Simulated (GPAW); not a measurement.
GPAW 25.7.0, DFT, PBE, plane waves, PAW datasets of gpaw-data 1.0.1: graphene sheet, 1x1, atoms displaced, 2 atoms. Basis and mesh were picked for this test and aren't claimed converged.

```python
from ase import Atoms
from ase.parallel import parprint
from gpaw import GPAW

atoms = Atoms(
    'C2',
    cell=
    [[2.4600000, 0.0000000, 0.0000000],
     [-1.2300000, 2.1304220, 0.0000000],
     [0.0000000, 0.0000000, 14.0000000]],
    scaled_positions=
    [[0.9938170, 0.0103060, 0.5017570],
     [0.6597640, 0.3362380, 0.5005230]],
    pbc=True)
atoms.calc = GPAW(
    mode={'name': 'pw', 'ecut': 500},
    xc='PBE',
    kpts={'size': [12, 12, 1], 'gamma': True},
    occupations={'name': 'fermi-dirac', 'width': 0.1},
    convergence={'density': 1e-05},
    maxiter=150,
    parallel={'kpt': 8, 'band': 1, 'domain': 1, 'sl_auto': False, 'augment_grids': True},
    txt='-')
parprint('free energy', atoms.get_potential_energy(force_consistent=True))
parprint('forces', atoms.get_forces().tolist())
```

The program reports k-points after symmetry: 74, bands: 8, electrons: 8, plane waves: 1897, coarse grid: 14*14*75, symmetry operations: 1.

Hardware: AMD EPYC (Zen 5), 96 cores on 1 socket, no SMT, 12 L3 cache groups.

Wall times, medians of two to five repeats, each run alone on the node (launch to exit). Unless noted, each process is bound to its own block of adjacent cores. Build: conda-forge: Open MPI, OpenMP, OpenBLAS, FFTW, ScaLAPACK, ELPA. Other compilers and libraries give other times. Scratch files lie in a memory file system.

Started as
```bash
OMP_NUM_THREADS=1 mpirun -np 8 gpaw python run.py
```
(8 ranks, basis = not set) it takes 3.1 s and 21 SCF iterations.

### Question
Predict the time once the run is changed to basis = sz(dzp).

### Answer
About 3.5 s (3 runs within 1 %): 1.1× as long. The largest move is in the band solver (Davidson, Orthonormalize): 0.84 s to 1.1 s. SCF iterations go from 21 to 27. Launch, exit and the like take 1.1 s of the 3.1 s. Change in the result: energy under 0.001 meV/atom, forces (largest component) 1.2 meV/Å.
